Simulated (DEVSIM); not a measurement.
System: TiN/SiO2/n-Si capacitor, at 400 K.

```tsv
layer (left to right)	material	thickness (nm)	Nd (cm⁻³)
1	SiO2	25.0	-
2	Si	3200	3.2e16
```

Metal gate on the left, work function 4.7 eV. Fixed charge at the semiconductor interface 0 cm⁻² (in units of +e); no interface traps.

Constants are typed, rounded textbook-type inputs, not results; the design itself was drawn at random and stands for no fabricated device. Values at 300 K; Nc and Nv go as T^1.5, mobilities as T to minus their exponent, the gap by Varshni's rule with the affinity fixed.

| parameter | SiO2 | Si |
|---|---|---|
| gap (eV) | 9 | 1.124 |
| affinity (eV) | 0.9 | 4.05 |
| permittivity | 3.9 | 11.7 |
| Nc (cm⁻³) | - | 2.86e19 |
| Nv (cm⁻³) | - | 3.1e19 |
| Varshni α (eV/K) | - | 0.000473 |
| Varshni β (K) | - | 636 |

Simulated with DEVSIM: 1D Poisson equation in equilibrium, Boltzmann statistics, complete ionisation; no quantum confinement or tunnelling. Metal contacts follow the ideal Schottky-Mott rule: no Fermi-level pinning, no interface dipoles.

### Question
Tabulate band edges, carrier densities and field at 1.6 V on the gate.

### Answer
Energies count from the Fermi level of the right contact; mesh points crowd at the junctions.

```json
[
 {"x (μm)": "0.000", "Ec (eV)": "2.200", "Ev (eV)": "-6.800", "n (cm⁻³)": "< 1e2", "p (cm⁻³)": "< 1e2", "field (V/cm)": "420000"},
 {"x (μm)": "0.001481", "Ec (eV)": "2.263", "Ev (eV)": "-6.737", "n (cm⁻³)": "< 1e2", "p (cm⁻³)": "< 1e2", "field (V/cm)": "420000"},
 {"x (μm)": "0.004857", "Ec (eV)": "2.405", "Ev (eV)": "-6.595", "n (cm⁻³)": "< 1e2", "p (cm⁻³)": "< 1e2", "field (V/cm)": "420000"},
 {"x (μm)": "0.01194", "Ec (eV)": "2.705", "Ev (eV)": "-6.295", "n (cm⁻³)": "< 1e2", "p (cm⁻³)": "< 1e2", "field (V/cm)": "420000"},
 {"x (μm)": "0.02112", "Ec (eV)": "3.093", "Ev (eV)": "-5.907", "n (cm⁻³)": "< 1e2", "p (cm⁻³)": "< 1e2", "field (V/cm)": "420000"},
 {"x (μm)": "0.02389", "Ec (eV)": "3.209", "Ev (eV)": "-5.791", "n (cm⁻³)": "< 1e2", "p (cm⁻³)": "< 1e2", "field (V/cm)": "420000"},
 {"x (μm)": "0.02521", "Ec (eV)": "0.109", "Ev (eV)": "-0.987", "n (cm⁻³)": "1.9e18", "p (cm⁻³)": "1.7e7", "field (V/cm)": "130000"},
 {"x (μm)": "0.02819", "Ec (eV)": "0.140", "Ev (eV)": "-0.956", "n (cm⁻³)": "7.6e17", "p (cm⁻³)": "4.3e7", "field (V/cm)": "82000"},
 {"x (μm)": "0.03399", "Ec (eV)": "0.174", "Ev (eV)": "-0.922", "n (cm⁻³)": "2.8e17", "p (cm⁻³)": "1.2e8", "field (V/cm)": "44000"},
 {"x (μm)": "0.04751", "Ec (eV)": "0.212", "Ev (eV)": "-0.885", "n (cm⁻³)": "9.5e16", "p (cm⁻³)": "3.4e8", "field (V/cm)": "17000"},
 {"x (μm)": "0.08095", "Ec (eV)": "0.240", "Ev (eV)": "-0.857", "n (cm⁻³)": "4.2e16", "p (cm⁻³)": "7.7e8", "field (V/cm)": "3700"},
 {"x (μm)": "0.2045", "Ec (eV)": "0.249", "Ev (eV)": "-0.847", "n (cm⁻³)": "3.2e16", "p (cm⁻³)": "1.0e9", "field (V/cm)": "31"},
 {"x (μm)": "0.4453", "Ec (eV)": "0.249", "Ev (eV)": "-0.847", "n (cm⁻³)": "3.2e16", "p (cm⁻³)": "1.0e9", "field (V/cm)": "≈ 0"},
 {"x (μm)": "1.007", "Ec (eV)": "0.249", "Ev (eV)": "-0.847", "n (cm⁻³)": "3.2e16", "p (cm⁻³)": "1.0e9", "field (V/cm)": "≈ 0"},
 {"x (μm)": "2.385", "Ec (eV)": "0.249", "Ev (eV)": "-0.847", "n (cm⁻³)": "3.2e16", "p (cm⁻³)": "1.0e9", "field (V/cm)": "≈ 0"},
 {"x (μm)": "2.877", "Ec (eV)": "0.249", "Ev (eV)": "-0.847", "n (cm⁻³)": "3.2e16", "p (cm⁻³)": "1.0e9", "field (V/cm)": "≈ 0"},
 {"x (μm)": "3.077", "Ec (eV)": "0.249", "Ev (eV)": "-0.847", "n (cm⁻³)": "3.2e16", "p (cm⁻³)": "1.0e9", "field (V/cm)": "≈ 0"},
 {"x (μm)": "3.164", "Ec (eV)": "0.249", "Ev (eV)": "-0.847", "n (cm⁻³)": "3.2e16", "p (cm⁻³)": "1.0e9", "field (V/cm)": "≈ 0"},
 {"x (μm)": "3.206", "Ec (eV)": "0.249", "Ev (eV)": "-0.847", "n (cm⁻³)": "3.2e16", "p (cm⁻³)": "1.0e9", "field (V/cm)": "≈ 0"},
 {"x (μm)": "3.218", "Ec (eV)": "0.249", "Ev (eV)": "-0.847", "n (cm⁻³)": "3.2e16", "p (cm⁻³)": "1.0e9", "field (V/cm)": "≈ 0"},
 {"x (μm)": "3.223", "Ec (eV)": "0.249", "Ev (eV)": "-0.847", "n (cm⁻³)": "3.2e16", "p (cm⁻³)": "1.0e9", "field (V/cm)": "≈ 0"},
 {"x (μm)": "3.225", "Ec (eV)": "0.249", "Ev (eV)": "-0.847", "n (cm⁻³)": "3.2e16", "p (cm⁻³)": "1.0e9", "field (V/cm)": "≈ 0"}
]
```
